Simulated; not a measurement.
The reference is InP in the zinc blende structure (space group F-43m, No. 216; a = 5.9070 Å).

Levels (PAW): r2SCAN (500 eV, spin-orbit coupling left out); HSE06 (420 eV, spin-orbit coupling left out).

Its gap is 1.03 eV with r2SCAN and 1.36 eV with HSE06.

Perturbation: Ga replaces 50.0 % of the In, ordered in a cell of 4 atoms (starting symmetry R3m) and fully relaxed.

With r2SCAN the gap becomes 1.09 eV.

**Question.** If the HSE06 correction stayed the same, what would the HSE06 gap be, and what does the HSE06 run give?

**Answer.** A rigid correction of +0.33 eV gives 1.42 eV. The HSE06 run gives 1.49 eV, so the correction itself changes by +0.07 eV.

Single points use the geometry relaxed with r2SCAN. These are small ordered cells, not random alloys; other orderings at the same x differ. Whether these cells are dynamically stable was not tested.
